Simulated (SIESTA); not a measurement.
**Short convergence ladders for Mg (R-3m, 3 atoms in the cell)**

```
Mg
1.0
    1.58792     0.91678     7.67678
   -1.58792     0.91678     7.67678
    0.00000    -1.83357     7.67678
Mg
3
Direct
  0.00000   0.00000   0.00000
  0.22193   0.22193   0.22193
  0.77807   0.77807   0.77807
```

Base method: SIESTA 5.4.2 with LDA PW92, numerical atomic orbitals TZP, PseudoDojo LDA standard norm-conserving potentials (rewritten from UPF to PSML).

Base settings: XC.functional = LDA; XC.authors = PW92; potentials = PseudoDojo LDA standard; PAO.BasisSize = TZP; PAO.EnergyShift = 0.01 Ry; MeshCutoff = 300 Ry; kgrid.MonkhorstPack = 10 10 10; OccupationFunction = MP; OccupationMPOrder = 0; ElectronicTemperature = 100 meV.

Core times come from one kind of shared machine, to one figure; runs under 30 s give none.

**The force threshold of a relaxation**

On Mg (R3m, 3 atoms in the cell): one atom moved by 0.15 angstrom.

In this ladder: MD.TypeOfRun = Broyden; MD.Steps = 40.

The mesh stays at the base's, so the ladder's end is converged at best in this setting alone.

Only quantities that move along the ladder and can be compared are tabulated.

| MD.MaxForceTol | free energy less the last step's (meV/atom) | largest force left (eV/Å) | relaxation steps | core time / last (rough) |
|---|---|---|---|---|
| 0.2 eV/Ang | 0.11 | 0.0533 | 3 | 0.5 |
| 0.1 eV/Ang | 0.11 | 0.0533 | 3 | 0.4 |
| 0.05 eV/Ang | 0.06 | 0.0370 | 4 | 0.5 |
| 0.03 eV/Ang | 0.00 | 0.0036 | 5 | 0.8 |
| 0.02 eV/Ang | 0.00 | 0.0036 | 5 | 0.8 |
| 0.01 eV/Ang | 0.00 | 0.0036 | 5 | 0.8 |
| 0.005 eV/Ang | 0.00 | 0.0036 | 5 | 0.8 |
| 0.002 eV/Ang | 0.00 | 0.0007 | 6 | 1 |
| 0.001 eV/Ang | 0.00 | 0.0007 | 6 | 1 |

Coarsest MD.MaxForceTol that holds the largest force left within 0.01 eV/Å of the last step, with all finer ones: 0.03 eV/Ang; the step before is off by 0.036 eV/Å.

Coarsest MD.MaxForceTol that holds the free energy within 0.1 meV/atom of the last step, with all finer ones: 0.05 eV/Ang; the step before is off by 0.11 meV/atom.

**The size of a vacancy's supercell**

On Mg (R-3m, 6 atoms in the cell), and larger cells.

Steps: 2 x 1 x 1 supercell, one Mg atom taken out, nothing relaxed; 2 x 2 x 1 supercell, one Mg atom taken out, nothing relaxed; and so on, with the mesh thinned in proportion.

Only quantities that move along the ladder and can be compared are tabulated.

```tsv
atoms	unrelaxed vacancy energy (eV)	core time / last (rough)
6	1.051	0.2
12	1.235	0.6
24	1.265	1
36	1.257	1
```

Smallest size that holds the unrelaxed vacancy energy within 0.1 eV of the last step, with all finer ones: 12; the step before is off by 0.21 eV.

At 6 atoms, vacancies sit on neighbouring sites along a row in the close-packed plane. From 12 atoms on, the nearest images stay two in-plane lattice spacings apart, so the small changes there don't show convergence to an isolated vacancy. The removed atom's orbitals went with it (no ghost atom on the empty site), which leaves the vacancy cell with a poorer basis than the full crystal and makes the vacancy energies too high at every size.

On the base run: the starting cell comes from a database of computed structures (which also holds hypothetical and non-ambient phases and stackings), without a prior relaxation at this level. Its lattice was rescaled by up to half a per cent. Values carry the incompleteness of an atom-centred basis.
